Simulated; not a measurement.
Consider ZnGeP2 in the chalcopyrite structure (space group I-42d, No. 122; a = 5.447 Å, c = 10.730 Å).

All numbers come from r2SCAN (plane waves to 500 eV, PAW, no spin-orbit coupling).

One change was made to it. Results:

The lattice parameter a shrinks by 0.043 Å (5.447 Å → 5.404 Å); the hole mass changes from 0.12 mₑ along c, 0.34 mₑ across (at Γ) to 0.12 mₑ along c, 0.33 mₑ across (at Γ); the valence-band top at Γ (three highest levels, from the VBM) is still 0.00, -0.08, -0.08 eV.

**Question.** Which of these changes matches the shifts?
A) pressure 22.5 GPa
B) pressure 2.1 GPa
C) pressure −2 GPa
D) pressure 0.9 GPa

**Answer.** B, pressure 2.1 GPa. For comparison, the lattice parameter a in the other runs: pressure 0.9 GPa gives 5.428 Å; pressure −2 GPa gives 5.493 Å; pressure 22.5 GPa gives 5.130 Å.

The levels and masses belong to the bands next to the band gap. Load acts through the strain it causes; cell and atoms are relaxed under it. Masses are band curvatures over ±0.01 Å⁻¹ around the edge. Whether these cells are dynamically stable was not tested. No other phases were tried under pressure.

The program is an electronic-structure code.
